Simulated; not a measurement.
Run on CuGaSe2 (C2, 8 atoms in the cell): relaxation of the atoms.

Method of the run: PBE (plane waves, PAW).

The change in words: one atom moved by 0.15 angstrom; relax: default → atoms; relax.f_tol: default → 0.2 eV/Å. Reference geometry:
```
CuGaSe2
1.0
   -2.79097     2.79097     5.48245
    2.79097    -2.79097     5.48245
    2.79097     2.79097    -5.48245
Ga Cu Se
2 2 4
Direct
  0.50000   0.50000   0.00000
  0.25000   0.75000   0.50000
  0.00000   0.00000   0.00000
  0.75000   0.25000   0.50000
  0.87500   0.87500   0.50000
  0.12500   0.62500   0.00000
  0.37500   0.37500   0.50000
  0.62500   0.12500   0.00000
```

Reference input (self-consistent single point, DFT, PBE, plane waves, default PAW files): basis.ecutwfc = 420 eV; kpoints.mp_grid.grid = 4 4 4; hamiltonian.xc = pbe; hamiltonian.pseudopotentials = {kind: paw} (the program's default PAW files); scf.occupations.method = fermi_dirac; scf.occupations.width = 0.01 eV. This run's input differs from it in these lines:

```diff
@@ -7,3 +7,3 @@
   atoms:
-    - { symbol: Ga, position_ang: [0.00000000, 0.00000000, 5.48245000] }
+    - { symbol: Ga, position_ang: [0.00000000, -0.00000000, 5.63244983] }
     - { symbol: Ga, position_ang: [2.79097500, 0.00000000, 2.74122500] }
@@ -24,2 +24,4 @@
   occupations: { method: fermi_dirac, width: 0.01 }
+relax:
+  f_tol: 0.2
 output:
```

Output (repeated stretches shortened):

```
   [... SCF lines of the steps left out ...]
relax step   1: F+E_penalty+E_count = -42696.25463814 eV  Δ(F+E_penalty+E_count) = +0.000e0 eV  max|allowed force component| = 1.457e0 eV/Å  Δτ_max = 0.0000 Å  (6 SCF iters, dr2 threshold 1.00e-4 eV, accepted)
relax step   2: F+E_penalty+E_count = -42696.37874726 eV  Δ(F+E_penalty+E_count) = -1.241e-1 eV  max|allowed force component| = 3.732e-1 eV/Å  Δτ_max = 0.0757 Å  (7 SCF iters, dr2 threshold 1.00e-4 eV, accepted)
relax step   3: F+E_penalty+E_count = -42696.39417518 eV  Δ(F+E_penalty+E_count) = -1.543e-2 eV  max|allowed force component| = 9.504e-3 eV/Å  Δτ_max = 0.0523 Å  (9 SCF iters, accepted)
the relaxation is at rest under the 2 symmetry operations that the run kept from its start: a minimum is not shown …
Free energy (F): -42696.394175 eV
Internal energy: -42696.394175 eV  (E = F + TS)
E sigma→0 (E₀):  -42696.394175 eV
Entropy (-TS):   -0.000000 eV (-0.000 meV/atom)
Fermi energy:    9.261925 eV
--- Forces (eV/Å), atoms counted from 1 ---
  atom   1  Ga     0.00000000     0.00000000    -0.00504669
  atom   2  Ga    -0.00000000     0.00000000    -0.00272692
  atom   3  Cu    -0.00000000     0.00000000     0.00949713
  atom   4  Cu     0.00000000     0.00000000     0.00201919
  atom   5  Se    -0.00318209    -0.00357921    -0.00230746
  atom   6  Se    -0.00152767     0.00224602     0.00040851
   [... lines left out ...]
    - { symbol: Se, position: [0.8770636617982239, 0.8837128585522598, 0.5072988717976901] }
    - { symbol: Se, position: [0.11995735096557658, 0.6264819100532786, -0.006999253785611725] }
    - { symbol: Se, position: [0.37641398675456966, 0.36976479000053386, 0.4927011282023097] }
    - { symbol: Se, position: [0.6334811638388903, 0.1269566047511883, 0.006999253785611725] }
```

The run converged.  The full log also holds: “iter 5 did not close the SCF: its close was put off for the readings that it lacked (scf_convergence_deferred on its scf_iter line)”.

Summary of the result:
* **Free energy E − TS (on the zero of these files)**: -42696.3942 eV
* **Gap on the k-point mesh**: 0.22 eV
* **Pressure**: 4.04 GPa
* **Largest force (vector length)**: 0.009 eV/Å
* **Relaxation steps**: 3

The starting cell has typed, rounded lattice constants, without a prior relaxation at this level. Its lattice was rescaled by up to half a per cent. For this run, on top of that: one atom moved by 0.15 angstrom. Spin polarisation is off. The program's pressure includes its estimate of the finite-basis (Pulay) stress.

Cost on one core of a shared machine: roughly 70 s.

Keys are those of the program.
